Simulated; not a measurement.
Response to strain in CsPbBr3

The parent structure is CsPbBr₃ in the cubic perovskite structure (space group Pm-3m, No. 221; a = 5.872 Å). Axes: x, y, z lie along the cube axes.

Strains are applied to the cell and any free atomic positions relax; under biaxial strain the out-of-plane vector relaxes too.

Computed with DFT with PBEsol, PAW potentials and a 420 eV plane-wave cutoff, no spin-orbit coupling.

Notes on the quantities. energy relative to the base: free energy F.

| biaxial strain, plane normal [111], relaxed out of plane (%) | energy relative to the base (meV/atom) |
|---|---|
| 0 | 0.0 |
| 0.5 | 0.1 |
| 1 | 0.5 |
| 1.5 | 1.1 |
| 2 | ? |
| 2.5 | 3.1 |

Task: Fit ΔE = Aε² + Bε³ (ε in %) to the rows shown and predict the withheld row.

Result: Least squares on the printed values gives A = 0.482 and B = 0.0055 meV/atom (largest residual 0.0 meV/atom); this predicts 2.0 meV/atom, and the run gives 2.0 meV/atom, in agreement.

Stability against distortions was not tested. Many cubic perovskites are stable only at high temperature; tilts and polar distortions were not tested. This is not the structure that CsPbBr3 has at room temperature and ambient pressure.
